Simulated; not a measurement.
```xyz
14
Lattice="4.6769 0.0000 0.0000 -2.3385 4.0503 0.0000 0.0000 0.0000 26.7945" Properties=species:S:1:pos:R:3 pbc="T T T"
Cd     0.0000     0.0000     0.0044
Te     0.0000     0.0000     2.8754
Cd     0.0000     5.4004     3.8324
Te     0.0000     5.4004     6.6976
Cd     0.0000     2.7002     7.6541
Te     0.0000     2.7002    10.5197
Cd     0.0000     0.0000    11.4802
Te     0.0000     0.0000    14.3518
Cd     0.0000     2.7002    15.3129
Te     0.0000     2.7002    18.1840
Cd     0.0000     0.0000    19.1409
Te     0.0000     0.0000    22.0058
Cd     0.0000     5.4004    22.9663
Te     0.0000     5.4004    25.8378
```

The numbers are results of PBE (plane waves to 420 eV, PAW), not measurements. No spin–orbit coupling; with elements this heavy it can move edges by tenths of an eV. Its k-point mesh 9×9×2, Fermi–Dirac width 0.01 eV.

**Question.** Which polytype is this, and how does it compare with the cubic form?

**Answer.** CdTe 7H (hcchhch), stacking ACBABAC, hexagonality 57 %, space group P3m1 (a stacking that need not occur in nature); +2.1 meV/atom against 3C, layer spacing over a = 0.8184 (ideal 0.8165).
